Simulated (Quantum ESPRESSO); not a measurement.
## σxx against uniaxial strain in Cu3Au-type Al3Sc (space group 221): C11 (Quantum ESPRESSO, PBE)

```
CELL_PARAMETERS angstrom
      4.04223     0.00000     0.00000
      0.00000     4.10379     0.00000
      0.00000     0.00000     4.10379
ATOMIC_POSITIONS crystal
  Sc 0.00000 0.00000 0.00000
  Al 0.00000 0.50000 0.50000
  Al 0.50000 0.00000 0.50000
  Al 0.50000 0.50000 0.00000
```

Method: PBE, GBRV 1.5 ultrasoft (PBE) pseudopotentials (plane waves; Quantum ESPRESSO). Settings: ecutwfc = 65 Ry; ecutrho = 520 Ry; occupations = smearing; smearing = fermi-dirac; degauss = 0.0036749 Ry; potentials = {Sc: sc_pbe_v1.uspp.F.UPF, Al: al_pbe_v1.uspp.F.UPF}; K_POINTS = automatic 16 16 16 0 0 0; conv_thr = 1e-10 Ry; mixing_beta = 0.5. The cell above is the first row's. The rows stretch one cube axis (x) by the strain ε and hold the other two. Stress is positive in tension. In all rows fractional positions and the k mesh are held.

| ε (%) | σxx (GPa) |
|---|---|
| -1.5 | -2.81 |
| -1.0 | -1.84 |
| -0.5 | -0.89 |
| 0.0 | 0.02 |
| 0.5 | 0.92 |
| 1.0 | 1.79 |
| 1.5 | 2.63 |
| 2.0 | ? |

Problem. Using a parabola, estimate the missing σxx at ε = 2.0 from the other rows, showing the fit.

Solution. Least squares gives σxx = 0.025 + 1.8136·ε - 0.0510·ε². Residuals (row less fit): 0.000, 0.000, 0.005, -0.005, 0.001, 0.002, -0.001; standard error 0.004 (degrees of freedom: 4). The slope at ε = 0, 1.8136 GPa per cent, gives C11 ≈ 100 × 1.8136 = 181 GPa, for the static lattice. At the withheld row, σxx = 0.025 + 1.8136 × 2.0 - 0.0510 × 2.0² = 3.448 GPa. The calculation gives 3.45 GPa, which the fit meets to the printed digits. The row lies outside the fitted rows, so this is an extrapolation. From the scatter of the fitted rows alone, a prediction at this place has a standard error of 0.007 GPa, so the miss is 0.3 times that.

Carrying the step between the two nearest rows on in a straight line would have given 3.47, off by 0.02; series whose last step already gives the withheld value aren't shown. The reference cell has the volume at which an earlier scan in this program and functional put its minimum by a fit. The runs keep the symmetry of the cell, so they don't test it for distortions. The unstrained cell stands at a pressure of -0.02 GPa, and the constants belong to that pressure. By symmetry this strain leaves no force on the atoms; the largest in the rows is 0.000 eV/Å. Without a gap such slopes are sensitive to mesh and smearing. Cutoffs and mesh are single choices, not tested for convergence of this quantity. Series with a scatter that would blur these digits, or in which a gap closes, are not shown. Strain series were run only where this level's volume lies within 10 % of a first guess from the measured size.
